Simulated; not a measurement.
**Co-slab (√7×√7) on WSe2 (2×2), twisted by 40.9° (WSe2 trigonal-prismatic (1H); the planes next to the gap being Se below and Co above; layers strained to one cell; started ferromagnetic); relaxed from a spacing of 2.9 Å in a fixed cell, with the two Co layers farthest from WSe2 held in-plane; another registry or starting spacing can end elsewhere**

Calculation: PBE+D3(BJ) (plane waves to 420 eV, PAW). No spin–orbit coupling; with elements this heavy it can move edges by tenths of an eV. Its k-point mesh 6×6×1, Fermi–Dirac width 0.05 eV. A dipole correction is on.

The gap in height between the highest Se atom and the lowest Co atom is 2.30 Å and the step of the vacuum level across the stack (top less bottom) is +0.81 eV. The in-plane strain of Co-slab against the same thin slab relaxed alone is +1.6 %. The interaction energy of the frozen layers is -90.2 meV/Å². The interaction energy without the D3 term at this geometry is -22.8 meV/Å², the work functions of the lower and upper faces is 4.18 and 4.98 eV and the estimate of the barrier from a rigid shift of the sheet's edges comes out as withheld, since binding this strong or this close can mix the sheet's bands with the metal's. The work function of the free Co-slab face is 4.95 eV. The electron barrier by the Schottky–Mott rule, from the layers frozen as in the stack comes out as 1.50 eV.

```xyz
40
Lattice="6.5710 0.0000 0.0000 -3.2855 5.6906 0.0000 0.0000 0.0000 30.2450" Properties=species:S:1:pos:R:3 pbc="T T T"
Se     1.6432     0.9594     9.3903
Se     0.0000     3.7937     9.3680
Se     4.9185     0.9434     9.3903
Se     3.2947     3.7878     9.3903
W     -0.0098     1.9065    11.0589
W     -1.6295     4.7459    11.0589
W      3.2855     1.8969    11.0925
W      1.6393     4.7289    11.0589
Se     1.6116     0.9499    12.7651
Se     0.0000     3.7937    12.8033
Se     4.9425     0.9208    12.7651
Se     3.3023     3.8199    12.7651
Co    -0.4571     5.1275    15.1399
Co     0.9829     1.0682    15.0983
Co     1.3836     3.5227    15.1399
Co     5.1544     0.3171    15.0983
Co     3.2855     1.8969    15.1654
Co     3.7192     4.3053    15.0983
Co    -0.9265     2.7310    15.1399
Co     0.0000     3.7937    17.0736
Co    -1.8860     5.4113    17.0454
Co     1.8734     2.1675    17.0661
Co     2.3438     4.6183    17.0454
Co     3.7571     0.5386    17.0661
Co     4.2260     2.9845    17.0661
Co    -0.4578     1.3516    17.0454
Co    -0.4694     5.1486    19.1046
Co     0.9387     1.0839    19.1020
Co     1.4081     3.5228    19.1046
Co     5.1629     0.2710    19.1020
Co     3.2855     1.8969    19.1009
Co     3.7548     4.3357    19.1020
Co    -0.9387     2.7098    19.1046
Co     0.0000     3.7937    21.0475
Co    -1.8774     5.4196    21.0440
Co     1.8774     2.1679    21.0450
Co     2.3468     4.6067    21.0440
Co     3.7548     0.5420    21.0450
Co     4.2242     2.9808    21.0450
Co    -0.4694     1.3549    21.0440
```
Starting moments (μB, in the order of the record's atoms Se Se Se Se W W W W Se Se Se Se Co Co Co Co Co Co Co Co Co Co Co Co Co Co Co Co Co Co Co Co Co Co Co Co Co Co Co Co): 0.0 0.0 0.0 0.0 0.0 0.0 0.0 0.0 0.0 0.0 0.0 0.0 1.7 1.7 1.7 1.7 1.7 1.7 1.7 1.7 1.7 1.7 1.7 1.7 1.7 1.7 1.7 1.7 1.7 1.7 1.7 1.7 1.7 1.7 1.7 1.7 1.7 1.7 1.7 1.7.
